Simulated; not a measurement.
Start from an 8-atom supercell of PbTe in the rock salt structure (space group Fm-3m, No. 225; a = 6.5694 Å) at its relaxed geometry.

(Cell as relaxed with PBE.)

Levels (PAW, earlier PAW set): PBE (420 eV, no spin-orbit coupling); r2SCAN (500 eV, without spin-orbit coupling).

Each level relaxes its own structure.

Modification: one Pb atom is replaced by Te, atoms relaxed at fixed cell, starting from a slightly rattled geometry.

```tsv
quantity	PBE	r2SCAN
pressure	-0.4 GPa	(withheld)
```

Task: What does r2SCAN give?

Result: 
- pressure, r2SCAN: -0.4 GPa

The two agree on the pressure. Neither level is exact; r2SCAN is the comparison here, not a measurement.

PbTe itself is non-magnetic. The defect cell was run spin-polarised and kept a moment of 0.5 μB under r2SCAN; other spin states were not ruled out. The cell is small, so the values are those of an ordered compound at a high defect concentration; dilute-limit values will differ. The mesh was chosen for an insulator and is coarse for the gapless case.
